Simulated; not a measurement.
The parent structure is BaTe in the rock salt structure (space group Fm-3m, No. 225; a = 7.064 Å). Axes: x, y, z lie along the cube axes.

Calculations: unnamed code, PBE, PAW, cutoff 420 eV, without spin-orbit coupling.

Now apply this change: every lattice vector is stretched by 0.50 %, atoms relaxed at fixed cell.

Question: Predict the stress tensor and what it implies for the stiffness.

Answer: Stress of the strained cell less that of the base (GPa, compression positive):
```
  -0.41    0.00    0.00
   0.00   -0.41    0.00
   0.00    0.00   -0.41
```

Then B = −ΔP/(ΔV/V₀) with ΔV/V₀ = 0.0151 gives secant stiffness values (nonlinear terms included at this strain): B ≈ 27 GPa.

Stability against distortions was not tested.
